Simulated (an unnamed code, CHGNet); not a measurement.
**SrSnO3 (I4/mcm, No. 140, 10 atoms in the primitive cell, a and c of the body-centred conventional cell, which is twice as large; start mp-12867; a measured phase of this formula has another space group): properties by level of theory**

```json
[
 {"level (code)": "CHGNet 0.3.0", "lattice constant a (Å)": "5.740", "c axis length (Å)": "8.334"},
 {"level (code)": "PBE (unnamed code)", "lattice constant a (Å)": "5.734", "c axis length (Å)": "8.336"},
 {"level (code)": "r²SCAN (unnamed code)", "lattice constant a (Å)": "5.675", "c axis length (Å)": "8.225"}
]
```

Caveats: the relaxation could not lower the start's symmetry, so the cell can be a saddle point above a distorted one (CHGNet 0.3.0, PBE, r²SCAN). The unnamed code's density-functional and Hartree–Fock values are scalar-relativistic unless marked +SOC, with PAW data made under PBE.

Static lattice: no zero-point or thermal effects.

A start named mp-… is a Materials Project structure, which need not be a measured phase.

The unnamed code is a first-principles code.
